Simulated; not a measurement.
Effect of two layers a cell, second turned by 180° and shifted by a/√3 the other way, start P6_3/mmc on BN

The reference is BN in the h-BN type structure (space group P6_3/mmc, No. 194; a = 2.5006 Å, c = 6.5258 Å; layered, stacked along the Cartesian z axis).

One thing is altered: the layers are restacked (two layers a cell, second turned by 180° and shifted by a/√3 the other way, start P6_3/mmc; a/√3 is a third of the long diagonal of a hexagonal layer's cell, and shifts in brackets are in units of the in-plane vectors) and relaxed. Boron then sits over boron, and nitrogen over the centres of the neighbouring layers' rings.

Calculations: DFT with r2SCAN+rVV10, PAW potentials and a 500 eV plane-wave cutoff, scalar-relativistic without spin-orbit coupling. k-mesh 15×15×5 (Γ-centred); smearing 0.05 eV (Fermi–Dirac).

The volume per atom rises by 0.074 Å³ (8.83 Å³ → 8.91 Å³) and the density falls by 0.02 g/cm³ (2.33 g/cm³ → 2.31 g/cm³). The lattice parameter a stays essentially unchanged (2.501 Å → 2.500 Å) and the c/a ratio goes up by 0.025, from 2.610 to 2.635. The shortest interatomic distance stays essentially unchanged (1.444 Å → 1.443 Å) and the energy rises by 2 meV/atom. The band gap shrinks by 0.624 eV (4.74 eV → 4.11 eV) and the gap character (in this cell's own zone, which can be folded) stays indirect, but with other band edges, K–Γ (5 % along) → K (base: indirect, k = (0.267, 1/3, 0) in the run's primitive reciprocal basis → M).

No phonon test of stability was made.
